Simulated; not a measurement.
Start of a relaxation of Co, three planes-slab on hcp Zr, six planes-slab (a run towards one local minimum of the spacing) (layers strained to one cell; started ferromagnetic):

```xyz
45
Lattice="6.3165 0.0000 0.0000 -3.1582 5.4702 0.0000 0.0000 0.0000 37.3780" Properties=species:S:1:pos:R:3 pbc="T T T"
Zr     0.0000     1.8234     9.0000
Zr    -1.5791     4.5585     9.0000
Zr     3.1582     1.8234     9.0000
Zr     1.5791     4.5585     9.0000
Zr     1.5791     0.9117    11.5520
Zr     0.0000     3.6468    11.5520
Zr     4.7374     0.9117    11.5520
Zr     3.1582     3.6468    11.5520
Zr     0.0000     1.8234    14.1040
Zr    -1.5791     4.5585    14.1040
Zr     3.1582     1.8234    14.1040
Zr     1.5791     4.5585    14.1040
Zr     1.5791     0.9117    16.6560
Zr     0.0000     3.6468    16.6560
Zr     4.7374     0.9117    16.6560
Zr     3.1582     3.6468    16.6560
Zr     0.0000     1.8234    19.2080
Zr    -1.5791     4.5585    19.2080
Zr     3.1582     1.8234    19.2080
Zr     1.5791     4.5585    19.2080
Zr     1.5791     0.9117    21.7600
Zr     0.0000     3.6468    21.7600
Zr     4.7374     0.9117    21.7600
Zr     3.1582     3.6468    21.7600
Co     2.7071     4.1678    24.3780
Co     5.4141     1.0419    24.3780
Co    -1.3535     3.3863    24.3780
Co     1.3535     0.2605    24.3780
Co     0.9024     2.6049    24.3780
Co     0.4512     4.9493    24.3780
Co     3.1582     1.8234    24.3780
Co     1.8047     5.2097    26.3780
Co     4.5118     2.0839    26.3780
Co    -2.2559     4.4283    26.3780
Co     0.4512     1.3024    26.3780
Co     0.0000     3.6468    26.3780
Co     2.7071     0.5210    26.3780
Co     2.2559     2.8653    26.3780
Co     2.7071     4.1678    28.3780
Co     5.4141     1.0419    28.3780
Co    -1.3535     3.3863    28.3780
Co     1.3535     0.2605    28.3780
Co     0.9024     2.6049    28.3780
Co     0.4512     4.9493    28.3780
Co     3.1582     1.8234    28.3780
```
Starting moments (μB, in the order of the record's atoms Zr Zr Zr Zr Zr Zr Zr Zr Zr Zr Zr Zr Zr Zr Zr Zr Zr Zr Zr Zr Zr Zr Zr Zr Co Co Co Co Co Co Co Co Co Co Co Co Co Co Co Co Co Co Co Co Co): 0.0 0.0 0.0 0.0 0.0 0.0 0.0 0.0 0.0 0.0 0.0 0.0 0.0 0.0 0.0 0.0 0.0 0.0 0.0 0.0 0.0 0.0 0.0 0.0 1.7 1.7 1.7 1.7 1.7 1.7 1.7 1.7 1.7 1.7 1.7 1.7 1.7 1.7 1.7 1.7 1.7 1.7 1.7 1.7 1.7.

Computed with PBE+D3(BJ) (plane waves to 420 eV, PAW). Scalar-relativistic, without spin–orbit coupling. Its k-point mesh 6×6×1, Fermi–Dirac width 0.05 eV. A dipole correction is on.

Held fixed: the whole cell; x and y of atoms 32, 33, 34, 35, 36, 37, 38, 39, 40, 41, 42, 43, 44, 45 are held; free forces relaxed under 0.02 eV/Å.

Q: What does it relax into, and how much energy is released?

A: The energy falls by 1.246 eV, and the end has space group P3, which the start had and the run cannot lower; the largest move of an atom within the cell is 0.269 Å (Co29).

```xyz
45
Lattice="6.3165 0.0000 0.0000 -3.1582 5.4702 0.0000 0.0000 0.0000 37.3780" Properties=species:S:1:pos:R:3 pbc="T T T"
Zr     0.0010     1.8250     9.1448
Zr    -1.5783     4.5569     9.1448
Zr     3.1582     1.8234     9.1402
Zr     1.5773     4.5586     9.1448
Zr     1.5801     0.9110    11.5935
Zr     0.0000     3.6468    11.5978
Zr     4.7375     0.9129    11.5935
Zr     3.1572     3.6463    11.5935
Zr     0.0049     1.8235    14.2080
Zr    -1.5815     4.5543    14.2080
Zr     3.1582     1.8234    14.2033
Zr     1.5766     4.5627    14.2080
Zr     1.5841     0.9057    16.7933
Zr     0.0000     3.6468    16.7902
Zr     4.7401     0.9190    16.7933
Zr     3.1506     3.6455    16.7933
Zr     0.0259     1.8221    19.3672
Zr    -1.5933     4.5367    19.3672
Zr     3.1582     1.8234    19.3708
Zr     1.5673     4.5817    19.3672
Zr     1.6156     0.8951    21.9362
Zr     0.0000     3.6468    21.8944
Zr     4.7335     0.9516    21.9362
Zr     3.1256     3.6235    21.9362
Co     2.6690     4.2012    24.2851
Co     5.4621     1.0582    24.2851
Co    -1.3890     3.3669    24.1123
Co     1.3436     0.2108    24.2851
Co     0.9369     2.5839    24.1123
Co     0.4521     4.9897    24.1123
Co     3.1582     1.8234    24.1556
Co     1.8047     5.2097    26.2937
Co     4.5118     2.0839    26.2394
Co    -2.2559     4.4283    26.2937
Co     0.4512     1.3024    26.2937
Co     0.0000     3.6468    26.1784
Co     2.7071     0.5210    26.2394
Co     2.2559     2.8654    26.2394
Co     2.7071     4.1678    28.2734
Co     5.4141     1.0419    28.2734
Co    -1.3535     3.3863    28.2459
Co     1.3535     0.2605    28.2734
Co     0.9024     2.6049    28.2459
Co     0.4512     4.9492    28.2459
Co     3.1582     1.8234    28.2499
```
Starting moments (μB, in the order of the record's atoms Zr Zr Zr Zr Zr Zr Zr Zr Zr Zr Zr Zr Zr Zr Zr Zr Zr Zr Zr Zr Zr Zr Zr Zr Co Co Co Co Co Co Co Co Co Co Co Co Co Co Co Co Co Co Co Co Co): 0.0 0.0 0.0 0.0 0.0 0.0 0.0 0.0 0.0 0.0 0.0 0.0 0.0 0.0 0.0 0.0 0.0 0.0 0.0 0.0 0.0 0.0 0.0 0.0 1.7 1.7 1.7 1.7 1.7 1.7 1.7 1.7 1.7 1.7 1.7 1.7 1.7 1.7 1.7 1.7 1.7 1.7 1.7 1.7 1.7.
